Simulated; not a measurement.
# MnP-type NiSi (1 0 0) on Si0.75Ge0.25, ordered (0 0 1), P on 6 of 6 substrate sites at each interface (film strained to the substrate, started from cuts of the bulks and a machine-learned relaxation; slabs Ge15Si39P12 and Ni40Si30, which can lie off the formulas)

A periodic stack without vacuum, MnP-type NiSi (1 0 0) on Si0.75Ge0.25, ordered (0 0 1), P on 6 of 6 substrate sites at each interface (film strained to the substrate, started from cuts of the bulks and a machine-learned relaxation; slabs Ge15Si39P12 and Ni40Si30, which can lie off the formulas): substrate slab Ge15Si39P12, film Ni40Si30, surface cells [[0, 3], [-1, 0]] and [[5, 0], [0, 1]], film strained by -1.5 and -1.3 %, outermost planes Si/Si and Ni/Ni as cut, which need not be the usual terminations and can put a slab off its formula.

The start was prepared with a machine-learned potential, and the result is one local minimum, with the in-plane cell held and forces under 0.04 eV/Å; the film can end far from its bulk form.

All values below come from PBE (plane waves to 420 eV, PAW). Spin–orbit coupling is left out; the runs are not spin-polarised; PBE gaps are too small against experiment. Its k-point mesh 2×5×1, Fermi–Dirac width 0.05 eV.

The interface area is 91.8 Å² and the period comes out as 24.10 Å. The heights between the nearest atoms of the two slabs at the two interfaces comes out as 0.88 and 1.08 Å, the Ni–P contacts across the interfaces within 1.22 times the sum of covalent radii is 31, mean 2.27 Å and the P–Si contacts across the interfaces within 1.22 times the sum of covalent radii is 6, mean 2.48 Å. The Ni–Si contacts across the interfaces within 1.22 times the sum of covalent radii is 4, mean 2.52 Å and the Ge–Ni contacts across the interfaces within 1.22 times the sum of covalent radii is 3, mean 2.62 Å. The hole barrier (PBE, at the middle of a substrate layer that carries a field) is 0.32 eV and the electron barrier (PBE, at the middle of a substrate layer that carries a field) comes out as 0.06 eV. The slope of the mean potential energy in the substrate comes out as +1.2 MV/cm × e.

```xyz
136
Lattice="16.5947 0.0009 0.3188 -0.0001 5.5328 -0.0083 0.4603 -2.8241 24.1151" Properties=species:S:1:pos:R:3 pbc="T T T"
Ge    -0.0633     0.7759     4.6748
Ge     5.3679     0.7481     4.5792
Ge    10.9715     0.7529     4.8834
Si     2.6992     3.4823     4.6548
Si     8.2243     3.4864     4.7142
Si    13.6804     3.4714     4.9867
P      0.7819     4.9210     0.5413
P      7.0280     4.9255     0.5914
P     12.8997     4.5298     0.6990
P      4.7446     1.5799     0.8733
P      9.4678     2.4130     0.9047
P     15.3189     2.0835     1.1450
Ge     2.5270     0.6192     1.6822
Ge     8.3364     0.7123     2.0979
Ge    13.7925     0.7223     2.2555
Si    -0.1233     3.5377     2.0832
Si     5.5251     3.6187     1.7765
Si    11.1438     3.5426     2.0063
Si     3.9832     4.8297     3.1626
Si     9.7241     4.8392     3.4292
Si    15.0755     4.8516     3.7316
Si     1.3658     2.1347     3.2447
Si     6.8157     2.2151     3.2701
Si    12.3404     2.1654     3.5097
Ge    -0.1877     0.7681    10.2885
Ge     5.3521     0.7495    10.2446
Ge    10.7986     0.7955    10.2766
Si     2.5058     3.4704    10.2339
Si     8.1064     3.4787    10.2082
Si    13.6481     3.5096    10.4426
Si     1.2785     4.8258     6.0338
Si     6.7498     4.8632     6.0026
Si    12.3138     4.8737     6.2935
Si     4.0230     2.1196     6.0628
Si     9.5341     2.1673     6.1887
Si    15.0931     2.1605     6.3629
Ge     2.6199     0.7174     7.4646
Ge     8.0902     0.7212     7.4593
Ge    13.7010     0.7280     7.7081
Si    -0.1507     3.5268     7.4319
Si     5.3693     3.5115     7.4322
Si    10.9008     3.5206     7.5960
Si     3.9684     4.8172     8.8731
Si     9.4631     4.8781     8.8778
Si    15.0657     4.8903     9.1400
Si     1.1815     2.1302     8.8158
Si     6.7197     2.1469     8.8262
Si    12.2839     2.1905     9.0013
Si     1.0882     4.7562    11.6782
Si     6.7686     4.8199    11.5715
Si    12.1062     4.8687    11.6226
Si     3.8551     2.0808    11.6037
Si     9.4093     2.1760    11.6968
Si    14.9781     2.2234    11.9560
Ge     2.6186     0.5120    13.0567
Ge     8.1358     0.6588    13.0698
Ge    13.3369     0.8017    13.0488
Si    -0.4156     3.6330    13.1881
Si     5.3018     3.4946    12.8239
Si    10.7283     3.5982    13.0624
P      4.2621    -0.6793    14.3371
P     10.0443    -0.4094    14.6881
P     14.6412    -0.5092    14.4867
P      1.8159     2.5744    13.9948
P      6.4222     1.9397    14.0101
P     12.1782     2.4416    14.3570
Ni     6.8052    -1.8455    18.2553
Ni    10.1696    -1.7928    18.1931
Ni    13.5112    -1.7932    18.2628
Ni    16.9090    -1.7606    18.4718
Ni     3.3751    -1.8028    18.0854
Ni     6.8949    -2.5913    15.8294
Ni    10.1565    -2.5282    15.5727
Ni    13.7437    -2.2838    15.6835
Ni    16.7527    -2.4901    15.7196
Ni     3.3886    -2.3844    15.5128
Ni     5.3506     0.8444    15.6237
Ni     8.4229     0.8576    15.6096
Ni    11.5769     0.8271    15.7238
Ni    15.3517     0.9790    15.9380
Ni     1.8007     1.0929    15.6468
Ni     5.0597     0.2348    18.2345
Ni     8.5052     0.2118    18.2933
Ni    11.8429     0.2947    18.2570
Ni    15.1557     0.2991    18.5505
Ni     1.8774     0.2867    18.1975
Si     6.8166     1.4369    17.4134
Si    10.0767     1.5496    17.3108
Si    13.5615     1.5454    17.2502
Si    16.8137     1.6118    17.5544
Si     3.5420     1.5394    17.1035
Si     5.1672    -1.3326    16.5634
Si     8.5061    -1.2757    16.5397
Si    11.8880    -1.2837    16.5612
Si    15.3275    -1.1262    16.8056
Si     1.7222    -1.0711    16.3331
Ni     6.5874    -1.8747    23.3526
Ni    10.1208    -1.6669    23.2680
Ni    13.3017    -1.9205    23.5451
Ni    16.7057    -1.9053    23.6953
Ni     3.6611    -1.7212    23.4237
Ni     6.7986    -2.4785    20.7730
Ni    10.1202    -2.4656    20.8330
Ni    13.4045    -2.4934    20.8088
Ni    16.7695    -2.5174    21.1674
Ni     3.4431    -2.5333    20.8484
Ni     5.0619     0.9798    20.8628
Ni     8.5452     0.9761    20.9552
Ni    11.6729     0.9976    20.9165
Ni    15.0696     0.9503    21.0976
Ni     1.8349     0.9588    20.9202
Ni     5.1979     0.3035    23.4326
Ni     8.4604     0.3958    23.5460
Ni    11.7894     0.2902    23.7071
Ni    14.7600     0.2805    23.6397
Ni     1.8520     0.3144    23.4802
Si     6.7912     1.5064    22.4173
Si    10.1539     1.6641    22.6716
Si    13.2626     1.5597    22.4669
Si    16.6576     1.4136    22.8444
Si     3.5048     1.6008    22.6873
Si     6.8130    -0.2420    19.8930
Si    10.1291    -0.3335    19.9233
Si    13.4019    -0.2856    20.0018
Si    16.8113    -0.3135    20.2211
Si     3.4090    -0.3635    19.8881
Si     5.1122    -1.1841    21.6804
Si     8.3727    -1.2077    21.8766
Si    11.8343    -1.1753    21.8836
Si    14.9980    -1.2912    22.0022
Si     1.8340    -1.2476    21.8811
Si     5.0369     2.4747    19.1357
Si     8.5126     2.4342    19.1908
Si    11.8028     2.4613    19.1486
Si    15.1818     2.5006    19.3626
Si     1.8455     2.4085    19.1709
```
